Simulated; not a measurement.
## Worked sum: formation energy of SiC (P6₃/mmc) from the elements

We look at the formation energy of SiC (P6₃/mmc) from the elements. Reaction: C (graphite) + Si (diamond) → SiC (P6₃/mmc). The sign is products less reactants. The value is per atom of the solid.

SiC (P6₃/mmc), 4 atoms in the cell. This is a hypothetical form with flat honeycomb layers, as in hexagonal BN, which symmetry keeps flat. It isn't the tetrahedral SiC that is found in practice, so its positive formation energy doesn't apply to that compound. Conventional cell: a = 3.1230 Å, b = 3.1230 Å, c = 5.2171 Å, α = 90.00°, β = 90.00°, γ = 120.00°.

The program with PAW potentials; structures come from PBE+D3(BJ) relaxations, nuclei static, no net charge. The program runs with its PAW set soft_1. Other levels take these structures. The lattices are those relaxed with PBE+D3(BJ), so at other levels the solids can be strained.

Total energies of the cells in eV, at zero smearing width. They compare only within one column; the weights balance every element.

```json
[
 {"cell": "SiC (P6₃/mmc)", "atoms": "4", "weight": "+2", "r2SCAN+D4": "-1781.19924"},
 {"cell": "C (graphite)", "atoms": "4", "weight": "−1", "r2SCAN+D4": "-1006.95900"},
 {"cell": "Si (diamond)", "atoms": "2", "weight": "−2", "r2SCAN+D4": "-1278.36985"}
]
```

r2SCAN+D4: 2 × (-1781.19924) − (-1006.95900) − 2 × (-1278.36985) = 1.300 eV; dividing by 8 atoms gives 0.16 eV/atom.

What follows from the r2SCAN+D4 value: A formula unit of SiC has 2 atoms, so it forms with 0.1625 × 2 = 0.325 eV, or 31.4 kJ/mol at 96.485 kJ/mol per eV.
